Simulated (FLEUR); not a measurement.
# Several settings converged on Tl (P-3m1, 2 atoms in the cell)

```
Tl
1.0
    1.72481    -2.98746     0.00000
    1.72481     2.98746     0.00000
    0.00000     0.00000     5.50344
Tl
2
Cartesian
  1.72481   0.99582   1.42586
  1.72481  -0.99582   4.12758
```

Base method: FLEUR with PBE, all-electron FLAPW (FLEUR), scalar-relativistic valence.

Base settings: Kmax = 3.8 1/bohr; GmaxXC = 13.3 1/bohr; xcFunctional = pbe; jspins = 1; l_soc = F; mode = hist; fermiSmearingEnergy = 0.00367493 Htr; mesh (inpgen div1-3) = 5 5 3; inpgen gamma flag = false; Gmax = 13.3 1/bohr.

**The k-point mesh at a smearing width of 0.02 eV**

In this ladder: fermiSmearingEnergy = 0.00073499 Htr. Moved along: kpt_gamma, which is false at 5 5 3 and true at all other steps. A Monkhorst-Pack mesh with odd divisions holds Γ anyway, so the flag matters only for even ones.

Only quantities that move along the ladder and can be compared are tabulated.

| kpt_div | free energy less the last step's (meV/atom) | largest difference of a force vector from the last step's (eV/Å) |
|---|---|---|
| 4 4 2 | 57.24 | 0.032 |
| 5 5 3 | 12.31 | 0.061 |
| 6 6 3 | 21.64 | 0.038 |
| 8 8 5 | 16.30 | 0.012 |
| 12 12 7 | 2.79 | 0.017 |
| 15 15 8 | 1.30 | 0.006 |
| 21 21 12 | 0.00 | 0.000 |

Coarsest kpt_div that holds the forces within 0.02 eV/Å of the last step, with all finer ones: 8 8 5; the step before is off by 0.038 eV/Å.

State of the free energy at the end of the ladder: still drifting one way, by 2.8 meV/atom over the last two steps, so the last step is no safe reference.

**The width of Fermi-Dirac smearing**

In this ladder: kpt_div = 8 8 5; kpt_gamma = true.

Narrow widths need finer meshes than wide ones, so the last steps can hold mesh noise.

Only quantities that move along the ladder and can be compared are tabulated; pressure and forces are left out, as mesh noise rules them at narrow widths.

```tsv
fermiSmearingEnergy	free energy less the last step's (meV/atom)	energy extrapolated to zero width less the last step's (meV/atom)
0.0367493 Htr	-753.43	-45.64
0.0183747 Htr	-197.43	-11.18
0.0110248 Htr	-69.04	-2.97
0.00367493 Htr	0.00	0.00
```

Widest fermiSmearingEnergy that holds the energy extrapolated to zero width within 2 meV/atom: not settled: the last two steps still differ by 3.0 meV/atom, over half the tolerance, so the ladder does not show it.

Widest fermiSmearingEnergy that holds the free energy within 5 meV/atom: not settled: the last two steps still differ by 69 meV/atom, over half the tolerance, so the ladder does not show it.

The extrapolation to zero width removes most of the smearing's effect on the energy.

On the base run: the starting cell has typed, rounded lattice constants, without a prior relaxation at this level. Its lattice was rescaled by up to half a per cent. One atom was moved a little off its site on purpose. Values depend on the basis (sphere radii, cutoffs, local orbitals), which need not be converged.

Left out of this page: 1 run of the series outside the window shown, repeating another row's setting, or not comparable.
